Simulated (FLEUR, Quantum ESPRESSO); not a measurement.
## Code comparison for ErCuSn (P6_3mc, 6 atoms in the cell)

Self-consistent single point.

```
ErCuSn
1.0
    4.47873     0.00000     0.00000
   -2.23936     3.87869     0.00000
    0.00000     0.00000     7.20999
Er Cu Sn
2 2 2
Cartesian
  0.00000   0.00000   3.59029
  0.00000   0.00000   7.19528
  0.00000   2.58580   5.95985
  2.23937   1.29290   2.35485
  0.00000   2.58580   1.64698
  2.23937   1.29290   5.25197
```
Moments meant for the start (each program seeds them in its own way; μB, in the order of the atoms Er Er Cu Cu Sn Sn): 3.0 3.0 0.0 0.0 0.0 0.0.

All programs got the same cell, k-point mesh and kind of occupations, and parallel starting moments on the Er atoms, though FLEUR's were 2.0 μB each (settings in FLEUR's words: jspins = 2; fermiSmearingEnergy = 0.00734986 Htr; mesh (inpgen div1-3) = 4 4 2); potentials, basis and cutoffs are each program's usual ones.

```
code                                                                                     model  size of the net moment (μB/atom)           cutoff
----------------  ----------------------------------------------------------------------------  --------------------------------  ---------------
FLEUR             LDA (Perdew-Zunger), all-electron FLAPW (FLEUR), scalar-relativistic valence                              0.90  Kmax 4.2 1/bohr
Quantum ESPRESSO                        LDA (PZ), SSSP 1.1.2 efficiency (PBE) pseudopotentials                              0.91            50 Ry
```

The spread over the programs that give each value: size of the net moment within 0.01 μB/atom.

The starting cell comes from a database of computed structures (which also holds hypothetical and non-ambient phases and stackings), without a prior relaxation at this level. On FLEUR's run: Spin-orbit coupling is off. The magnetic order is the one reached from the typed start; others were not searched systematically. With U or open f shells several self-consistent states can exist. The f electrons are in the valence without U or exact exchange, which can misplace them near the Fermi level. Spin-orbit terms, which matter for f shells, are left out. Values depend on the basis (sphere radii, cutoffs, local orbitals), which need not be converged.

### Question
Why do the programs differ, and what cannot be compared?

### Answer
Differences of this kind can come from the potentials, where these differ, and from what each basis and cutoff leave unconverged. The valence holds different numbers of electrons (FLEUR 94, Quantum ESPRESSO 110). The zero of total energies and Fermi levels follows the potentials and each program's conventions, so they are not compared here. FLEUR treats all electrons, but the usual bases taken here (sphere radii, linearisation, local orbitals, empty states) were not tested for convergence, so the values are no reference for the others. Site moments depend on each program's spheres or projections; the total moment of the cell does not.

The shared mesh is coarse (it stands for a supercell whose shortest vector is 14 Å), so the values are not converged in it.

Left out of this page: unnamed code (with a known weakness of the program); GPAW and Elk (failed or unconverged).
